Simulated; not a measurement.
Equilibrium volume per atom of TaS2 (R3m, No. 160; start mp-10014; the layered 3R polytype, with Ta in trigonal prisms of S) at several levels of theory

No measured value is used here.

```tsv
level (code)	value (Å³/atom)
LDA	18.22
PBE	22.45
PBEsol	19.24
PBE-D3(BJ)	18.74
PBE-D4	19.20
```

Density-functional levels without +SOC have no spin–orbit coupling. LDA, PBE, PBEsol, PBE-D3(BJ), PBE-D4: the relaxation could not lower the start's symmetry, so the cell can be a saddle point above a distorted one. The program's density-functional and Hartree–Fock values are scalar-relativistic unless marked +SOC, with PAW data made under PBE.

A start named mp-… is a Materials Project structure.

The program is an electronic-structure code.
